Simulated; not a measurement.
# Carrier properties of ZnO (F-43m)

```yaml
crystal:
  lattice:
    - [0.00000, 2.28510, 2.28510]
    - [2.28510, 0.00000, 2.28510]
    - [2.28510, 2.28510, 0.00000]
  atoms:
    - { symbol: Zn, position: [0.00000, 0.00000, 0.00000] }
    - { symbol: O, position: [0.75000, 0.75000, 0.75000] }
```

Computed with PBEsol with spin-orbit coupling, rigid bands (plane waves, PAW). Condition of this run: hydrostatic pressure -2 GPa (the target of the relaxation). How the cell was made: cell and atoms relaxed with PBEsol, then loaded as said.

```json
{
  "band_gap": "0.55 eV",
  "electron conductivity mass (300 K, dilute)": "0.134 mₑ",
  "hole conductivity mass (300 K, dilute)": "1.80 mₑ",
  "effective density of states N_c (300 K)": "1.1e18 cm⁻³",
  "effective density of states N_v (300 K)": "8.8e19 cm⁻³",
  "density_of_states_mass_electrons": "0.125 mₑ",
  "density_of_states_mass_holes": "2.3 mₑ",
  "Seebeck coefficient, n-type 1e19 cm⁻³, 300 K": "-83 μV/K",
  "best n-type power factor at 300 K for τ = 10 fs (best axis; densities from 1e16 to 1e21 cm⁻³ tried, whether or not they can be reached)": "1.31 μW/(cm·K²) at 3e18 cm⁻³",
  "Seebeck coefficient, p-type 1e19 cm⁻³, 300 K": "469 μV/K"
}
```

Rigid bands; masses and Seebeck coefficients take one relaxation time τ for all states and one kind of carrier; polarons and phonon drag are left out.
